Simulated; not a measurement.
## Relaxation of the atoms of Sb2S3 (Pnma, 20 atoms in the cell) at several settings

```
Sb2S3
1.0
   12.01370     0.00000     0.00000
    0.00000     3.91432     0.00000
    0.00000     0.00000    11.57288
Sb S
8 12
Direct
  0.85735   0.75000   0.46558
  0.14265   0.25000   0.53442
  0.64265   0.25000   0.96558
  0.35735   0.75000   0.03442
  0.96694   0.25000   0.17308
  0.03306   0.75000   0.82692
  0.53306   0.75000   0.67308
  0.46694   0.25000   0.32692
  0.87593   0.75000   0.06147
  0.12407   0.25000   0.93853
  0.62407   0.25000   0.56147
  0.37593   0.75000   0.43853
  0.04854   0.75000   0.37923
  0.95146   0.25000   0.62077
  0.45146   0.25000   0.87923
  0.54854   0.75000   0.12077
  0.30025   0.25000   0.18855
  0.69975   0.75000   0.81145
  0.19975   0.75000   0.68855
  0.80025   0.25000   0.31145
```

Base: PBE, PAW files. Its settings: basis.ecutwfc = 30.9 Ry; kpoints.mp_grid.grid = 1 3 1; hamiltonian.xc = pbe; hamiltonian.pseudopotentials = {kind: paw} (the program's default PAW files); scf.occupations.method = fermi_dirac; scf.occupations.width = 0.0037 Ry. Starting volume 27.21 Å³ per atom.

Each line gives the change from the base single point and the result:

- atoms moved at random; relax: default → atoms; relax.f_tol: default → 0.1 eV/Å: pressure -0.58 GPa; largest force (vector length) 0.104 eV/Å; relaxation steps 3; free energy against the base single point -5.4 meV/atom.
- relax: default → atoms: pressure -0.45 GPa; largest force (vector length) 0.011 eV/Å; relaxation steps 6; free energy against the base single point -5.6 meV/atom.
- atoms moved at random; relax: default → atoms; relax.f_tol: default → 0.03 eV/Å: pressure -0.45 GPa; largest force (vector length) 0.013 eV/Å; relaxation steps 4; free energy against the base single point -5.6 meV/atom.

The starting cell comes from a database of computed structures (which also holds hypothetical and non-ambient phases and stackings), without a prior relaxation at this level. Its lattice was rescaled by a random factor within 2.5 % of one. The program's pressure includes its estimate of the finite-basis (Pulay) stress. A gap is left out here, as mesh or smearing make it unsure.

Keys are those of the program.
